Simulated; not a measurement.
Start from Au in the fcc (Cu type) structure (space group Fm-3m, No. 225; relaxed with 0.1 eV smearing).

```xyz
1
Lattice="0.0000 2.0789 2.0789 2.0789 0.0000 2.0789 2.0789 2.0789 0.0000" Properties=species:S:1:pos:R:3 pbc="T T T"
Au     0.0000     0.0000     0.0000
```

Cartesian axes are those of the cell as printed.

Method: PBE, PAW, cutoff 420 eV, scalar-relativistic without spin-orbit coupling.

Strains are applied to the cell and any free atomic positions relax; under biaxial strain the out-of-plane vector relaxes too.

One change was made to it. Results:

The shortest interatomic distance shrinks by 0.030 bohr (5.556 bohr → 5.526 bohr); the energy goes up by 0.7 meV/atom.

Q: What was done to the base?
(A) biaxial strain +2.50 %, plane normal [111], relaxed out of plane
(B) biaxial strain +2.08 %, plane normal [111], relaxed out of plane
(C) biaxial strain −0.83 %, plane normal [111], relaxed out of plane
(D) biaxial strain +1.67 %, plane normal [111], relaxed out of plane
(E) biaxial strain +0.83 %, plane normal [111], relaxed out of plane

A: E, biaxial strain +0.83 %, plane normal [111], relaxed out of plane. For comparison, the shortest interatomic distance in the other runs: biaxial strain −0.83 %, plane normal [111], relaxed out of plane gives 5.510 bohr; biaxial strain +2.08 %, plane normal [111], relaxed out of plane gives 5.489 bohr; biaxial strain +1.67 %, plane normal [111], relaxed out of plane gives 5.500 bohr; biaxial strain +2.50 %, plane normal [111], relaxed out of plane gives 5.478 bohr.

Whether these cells are dynamically stable was not tested.
